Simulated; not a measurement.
YN under a change: uniaxial strain ε_zz = +4.80 %

The parent structure is YN in the rock salt structure (space group Fm-3m, No. 225; a = 4.906 Å). Axes: x, y, z lie along the cube axes.

One thing is altered: uniaxial strain ε_zz = +4.80 %, all other strain components held at zero; the atoms relax in the strained cell.

All numbers come from DFT with PBE, PAW potentials and a 420 eV plane-wave cutoff, scalar-relativistic without spin-orbit coupling, earlier PAW set. Γ-centred 12×12×12 mesh, Fermi–Dirac width 0.05 eV.

The volume per atom grows by 0.71 Å³ to 15.47 Å³ and the shortest interatomic distance stays 2.453 Å. The energy grows by 27 meV/atom and the pressure (mean of the normal stresses, compression positive) goes from zero to -6.10 GPa. The band gap is nearly the same (0.21 eV against 0.20 eV) and the gap character amounts to indirect, Γ → X. The electron mass changes from 1.3 mₑ along k, 0.11 mₑ across (off the special points) to 1.3 mₑ along x, 0.13 mₑ along y, 0.13 mₑ along z (at X) and the valence-band top at Γ (three highest levels, from the VBM) goes from 0.00, 0.00, 0.00 eV to 0.00, 0.00, -0.16 eV. The valley order (the lowest conduction-band minima on the path, energy above the VBM, named in the base's zone) becomes X along [100] 0.20 eV; X along [001] 0.31 eV (base: X along ⟨100⟩ 0.21 eV) and the stress (xx, yy, zz, yz, xz, xy; compression positive) comes out as (-3.57, -3.57, -11.16, 0.00, 0.00, 0.00) GPa.

Cost of the whole job for the changed cell (relaxation, final SCF and bands): very roughly 13 core-seconds.

Effective masses come from finite differences of ±0.01 Å⁻¹. Along k means along the line from Γ to the band edge. Whether these cells are dynamically stable was not tested. The zero or small gap of YN can change with the level of theory. Labels are those of the standard path for the cell's own space group.
